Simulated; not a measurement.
Data:

```
CeO2
1.0
    0.00000     2.71868     2.71868
    2.71868     0.00000     2.71868
    2.71868     2.71868     0.00000
Ce O
1 2
Direct
  0.00000   0.00000   0.00000
  0.25000   0.25000   0.25000
  0.75000   0.75000   0.75000
```

No spin polarisation.

The values are results of plane-wave PAW DFT at the r2SCAN level (unnamed code 500 eV), without spin-orbit coupling, not measurements. Γ-centred 11×11×11 mesh, Fermi–Dirac width 0.05 eV.

**Question.** Estimate the width of the highest filled band alone, not of the whole O 2p manifold.

**Answer.** 0.80 eV.

**Question.** Predict the band gap.

**Answer.** 2.20 eV.

No phonon test of stability was made. Antiparallel starting moments on Ce in a doubled cell of 6 atoms died away, as expected for Ce⁴⁺ with its empty 4f shell. The final runs are not spin-polarised. The cell shown is the primitive cell of CeO₂ in the fluorite structure (space group Fm-3m, No. 225).
